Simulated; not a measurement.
```xyz
14
Lattice="2.6140 0.0000 0.0000 -1.3070 2.2638 0.0000 0.0000 0.0000 32.7555" Properties=species:S:1:pos:R:3 pbc="T T T"
V      0.0000     0.0000    -0.0049
V      0.0000     1.5092     2.3362
V      0.0000     0.0000     4.6794
V      0.0000     1.5092     7.0225
V      0.0000     0.0000     9.3636
V      0.0000     1.5092    11.7020
V      0.0000     3.0184    14.0345
V      0.0000     0.0000    16.3729
V      0.0000     3.0184    18.7140
V      0.0000     0.0000    21.0571
V      0.0000     3.0184    23.4003
V      0.0000     0.0000    25.7414
V      0.0000     3.0184    28.0798
V      0.0000     1.5092    30.4122
```

Level of theory: PBE (plane waves to 420 eV, PAW). Scalar-relativistic, without spin–orbit coupling; the runs are not spin-polarised. Its k-point mesh 27×27×3, Fermi–Dirac width 0.1 eV.

Q: This stack holds a planar fault. Which, and at what energy?

A: 2 × I2 fault in 2H of V (in a parent form that need not be the stable one), layers hhhhhcchhhhhcc; about -120 mJ/m² each.
